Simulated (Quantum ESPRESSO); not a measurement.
Output of a Quantum ESPRESSO run (abridged):

```
     Message from routine setup:
     using ibrav=0 with symmetry is DISCOURAGED, use correct ibrav instead
     G-vector sticks info
     --------------------
     sticks:   dense  smooth     PW     G-vecs:    dense   smooth      PW
     Sum         989     793    233                46803    33543    5219

     bravais-lattice index     =            0
     lattice parameter (alat)  =       7.8742  a.u.
     unit-cell volume          =     977.3819 (a.u.)^3
     number of atoms/cell      =           14
     number of atomic types    =            3
     number of electrons       =        57.00
     number of Kohn-Sham states=           35
     kinetic-energy cutoff     =      40.0000  Ry
     charge density cutoff     =     200.0000  Ry
     scf convergence threshold =      1.0E-10
     mixing beta               =       0.7000
     number of iterations used =            8  plain     mixing
     Exchange-correlation= SLA  PW   PSX  PSC
                           (   1   4  10   8   0   0   0)

     crystal axes: (cart. coord. in units of alat)
               a(1) = (   1.000000   0.000000   0.000000 )
               a(2) = (   0.000000   1.000000   0.000000 )
               a(3) = (   0.000000   0.000000   2.001879 )

     reciprocal axes: (cart. coord. in units 2 pi/alat)
               b(1) = (  1.000000  0.000000  0.000000 )
               b(2) = (  0.000000  1.000000  0.000000 )
               b(3) = (  0.000000  0.000000  0.499531 )

     ./sr_pbesol_v1.uspp.F.UPF
     Pseudo is Ultrasoft + core correction, Zval = 10.0
     Using radial grid of  883 points,  6 beta functions with:
     Q(r) pseudized with  6 coefficients,  rinner =    1.400   1.400   1.400
                                                       1.400   1.400

     ./la_pbesol_v1.uspp.F.UPF
     Pseudo is Ultrasoft + core correction, Zval = 11.0
     Using radial grid of  995 points,  8 beta functions with:
   [... lines left out ...]
         8        B      tau(   8) = (   0.2013700   0.5000000   1.5028507  )
         9        B      tau(   9) = (   0.5000000   0.7986300   0.4990284  )
        10        B      tau(  10) = (   0.5000000   0.2013700   1.5028507  )
        11        B      tau(  11) = (   0.5000000   0.5000000   0.7983494  )
        12        B      tau(  12) = (   0.5000000   0.5000000   1.2035297  )
        13        B      tau(  13) = (   0.5000000   0.5000000   1.8014109  )
        14        B      tau(  14) = (   0.5000000   0.5000000   0.2004682  )

     number of k points=    20  Fermi-Dirac smearing, width (Ry)=  0.0073
                       cart. coord. in units 2pi/alat
        k(    1) = (   0.0000000   0.0000000   0.0000000), wk =   0.0136054
        k(    2) = (   0.0000000   0.0000000   0.1665102), wk =   0.0272109
        k(    3) = (   0.0000000   0.1428571   0.0000000), wk =   0.0544218
   [... 17 lines left out ...]

     Dense  grid:    46803 G-vectors     FFT dimensions: (  36,  36,  72)

     Smooth grid:    33543 G-vectors     FFT dimensions: (  32,  32,  64)

     Initial potential from superposition of free atoms

     starting charge      56.9364, renormalised to      57.0000

     negative rho (up, down):  1.410E-01 0.000E+00
     Self-consistent Calculation

     iteration #  1     ecut=    40.00 Ry     beta= 0.70
     Davidson diagonalization with overlap
     ethr =  1.00E-02,  avg # of iterations =  2.0

     negative rho (up, down):  1.376E-01 0.000E+00

     total energy              =    -248.36967525 Ry
     estimated scf accuracy    <       1.85005230 Ry

     iteration #  2     ecut=    40.00 Ry     beta= 0.70
     Davidson diagonalization with overlap
     ethr =  3.25E-03,  avg # of iterations =  6.8

     negative rho (up, down):  6.374E-02 0.000E+00

     total energy              =    -246.17747991 Ry
     estimated scf accuracy    <      11.45360925 Ry

     iteration #  3     ecut=    40.00 Ry     beta= 0.70
     Davidson diagonalization with overlap
     ethr =  3.25E-03,  avg # of iterations =  9.5

     negative rho (up, down):  6.452E-02 0.000E+00

     total energy              =    -248.81984346 Ry
     estimated scf accuracy    <       1.92390735 Ry

   [... 11 blocks of this kind left out ...]

     iteration # 15     ecut=    40.00 Ry     beta= 0.70
     Davidson diagonalization with overlap
     ethr =  1.78E-11,  avg # of iterations =  4.2

     negative rho (up, down):  1.177E-01 0.000E+00

     total energy              =    -249.05853650 Ry
     estimated scf accuracy    <          7.3E-10 Ry

     iteration # 16     ecut=    40.00 Ry     beta= 0.70
     Davidson diagonalization with overlap
     ethr =  1.28E-12,  avg # of iterations =  4.3

     negative rho (up, down):  1.177E-01 0.000E+00
     End of self-consistent calculation

          k = 0.0000 0.0000 0.0000 (  4191 PWs)   bands (ev):

   -24.3358 -22.2712  -6.7376  -6.4029  -6.4029  -6.1513  -5.8880  -5.8880
    -4.3526  -3.6001   0.6059   3.2363   3.5705   3.5924   3.5924   3.6463
     3.6463   4.2854   4.4253   4.4386   4.9169   7.7160   7.7160   8.0924
     9.0927   9.3950   9.4138   9.4138   9.7805  11.7429  11.7429  11.7697
    12.6944  12.9543  12.9700

          k = 0.0000 0.0000 0.1665 (  4148 PWs)   bands (ev):

   -24.3358 -22.2712  -6.6572  -6.4020  -6.4020  -6.2721  -5.8891  -5.8891
    -4.1751  -3.7722   1.0256   2.1201   3.5707   3.5707   3.6704   3.6704
     3.8140   4.1583   4.5181   4.7877   5.6636   7.3123   8.0045   8.0045
     8.7808   8.7808   9.4746   9.5223   9.6811  10.8514  12.2387  12.2387
    12.7081  13.0023  13.0264

   [... 18 blocks of this kind left out ...]

     the Fermi energy is    10.7544 ev

!    total energy              =    -249.05853650 Ry
     estimated scf accuracy    <          2.8E-11 Ry
     smearing contrib. (-TS)   =      -0.00288189 Ry
     internal energy E=F+TS    =    -249.05565461 Ry

     The total energy is F=E-TS. E is the sum of the following terms:
     one-electron contribution =      20.99798181 Ry
     hartree contribution      =      20.47962827 Ry
     xc contribution           =    -102.93292530 Ry
     ewald contribution        =    -187.60033938 Ry

     convergence has been achieved in  16 iterations

     negative rho (up, down):  1.177E-01 0.000E+00

     Forces acting on atoms (cartesian axes, Ry/au):

     atom    1 type  1   force =     0.00000000    0.00000000    0.00000000
     atom    2 type  2   force =     0.00000000    0.00000000    0.00000000
     atom    3 type  3   force =    -0.00144157   -0.00000000   -0.00103991
     atom    4 type  3   force =     0.00144157   -0.00000000    0.00103991
     atom    5 type  3   force =     0.00000000   -0.00144157   -0.00103991
     atom    6 type  3   force =     0.00000000    0.00144157    0.00103991
     atom    7 type  3   force =     0.00144157   -0.00000000   -0.00103991
     atom    8 type  3   force =    -0.00144157    0.00000000    0.00103991
     atom    9 type  3   force =     0.00000000    0.00144157   -0.00103991
     atom   10 type  3   force =     0.00000000   -0.00144157    0.00103991
     atom   11 type  3   force =     0.00000000    0.00000000    0.00090545
     atom   12 type  3   force =     0.00000000    0.00000000   -0.00090545
     atom   13 type  3   force =     0.00000000    0.00000000    0.00060217
     atom   14 type  3   force =     0.00000000    0.00000000   -0.00060217

     Total force =     0.005257     Total SCF correction =     0.000013

     negative rho (up, down):  1.177E-01 0.000E+00
          total   stress  (Ry/bohr**3)                   (kbar)     P=      -22.12
  -0.00015410   0.00000000   0.00000000          -22.67        0.00        0.00
   0.00000000  -0.00015410   0.00000000            0.00      -22.67        0.00
   0.00000000   0.00000000  -0.00014301            0.00        0.00      -21.04

   JOB DONE.
```

### Question
Write an input that gives this output.

### Answer
Other spellings and defaults could give the same log, and not every line can be read from it. The input that was run (DFT, PBEsol, plane waves, GBRV 1.5 ultrasoft (PBESOL) pseudopotentials):

```fortran
&CONTROL
 calculation = 'scf'
 prefix = 'run'
 outdir = './tmp'
 pseudo_dir = './'
 tprnfor = .true.
 tstress = .true.
/
&SYSTEM
 ibrav = 0
 nat = 14
 ntyp = 3
 ecutwfc = 40
 ecutrho = 200
 occupations = 'smearing'
 smearing = 'fermi-dirac'
 degauss = 0.0073499
/
&ELECTRONS
 conv_thr = 1e-10
 mixing_beta = 0.7
/
ATOMIC_SPECIES
Sr    87.6200  sr_pbesol_v1.uspp.F.UPF
La   138.9055  la_pbesol_v1.uspp.F.UPF
B     10.8100  b_pbesol_v1.4.uspp.F.UPF
ATOMIC_POSITIONS {crystal}
Sr    0.0000000000    0.0000000000    0.5000000000
La    0.0000000000    0.0000000000    0.0000000000
B     0.2013700000    0.5000000000    0.2492800000
B     0.7986300000    0.5000000000    0.7507200000
B     0.5000000000    0.2013700000    0.2492800000
B     0.5000000000    0.7986300000    0.7507200000
B     0.7986300000    0.5000000000    0.2492800000
B     0.2013700000    0.5000000000    0.7507200000
B     0.5000000000    0.7986300000    0.2492800000
B     0.5000000000    0.2013700000    0.7507200000
B     0.5000000000    0.5000000000    0.3988000000
B     0.5000000000    0.5000000000    0.6012000000
B     0.5000000000    0.5000000000    0.8998600000
B     0.5000000000    0.5000000000    0.1001400000
K_POINTS {automatic}
7 7 3  0 0 0
CELL_PARAMETERS {angstrom}
   4.1668700000     0.0000000000     0.0000000000
   0.0000000000     4.1668700000     0.0000000000
   0.0000000000     0.0000000000     8.3415700000
```

The starting cell comes from a database of computed structures (which also holds hypothetical and non-ambient phases and stackings), without a prior relaxation at this level.
